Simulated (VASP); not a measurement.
# La2O3: stress against strain

La2O3 (a-type, P-3m1, 15.946 Å³/atom and stress up to 0.14 GPa in the relaxed cell, c along z) under a strain ε along c (axis z), the other axes held. PBEsol in VASP (plane waves, PAW), 600 eV, 10×10×6 Γ-centred mesh, Gaussian smearing 0.05 eV; ions are relaxed, or left where forces stay under 0.02 eV/Å, within the symmetry of each cell. Stress is positive for a compressed cell.

Here s stands for strain and y for stress zz.

| strain (%) | stress zz (GPa) |
|---|---|
| -2.00 | 2.57 |
| -1.50 | 1.87 |
| 0.00 | -0.14 |
| 1.50 | -2.15 |
| 2.00 | -2.78 |
| 3.00 | ? |

Task: Fit y against s with a straight line, and predict the withheld value at s = 3.00.

Result: Means: s 0, y -0.126. About the means, the sum of products is -16.730 and the sum of squares of s is 12.500; the slope is their ratio. Least squares gives y = -0.126 - 1.3384·s. Residuals (row less fit): 0.019, -0.012, -0.014, -0.016, 0.023; standard error 0.022 (degrees of freedom: 3). The slope gives the elastic constant C33 = 133.8 ± 0.6 GPa (± standard error of the fit, which holds the terms cut off). At the withheld row, y = -0.126 - 1.3384 × 3.0 = -4.141 GPa. The calculation gives -4.05 GPa, 0.091 GPa above the prediction (1.4 % of the range of y in the table). The row lies outside the fitted rows, so this is an extrapolation. From the scatter of the fitted rows alone, a prediction at this place has a standard error of 0.031 GPa, so the miss is 2.9 times that.

A polynomial of degree 2 through the 8 other runs of the series gives -4.05 there, so most of the miss is curvature that the fit leaves out. Rows are the converged runs of the series near zero and its far end, less any whose ions stayed unrelaxed beside relaxed ones; series whose fitted rows scatter by over a few per cent of the range, as at a crossing or softening among them, aren't shown in this form. Most that stay on the fit to the last digits aren't either.
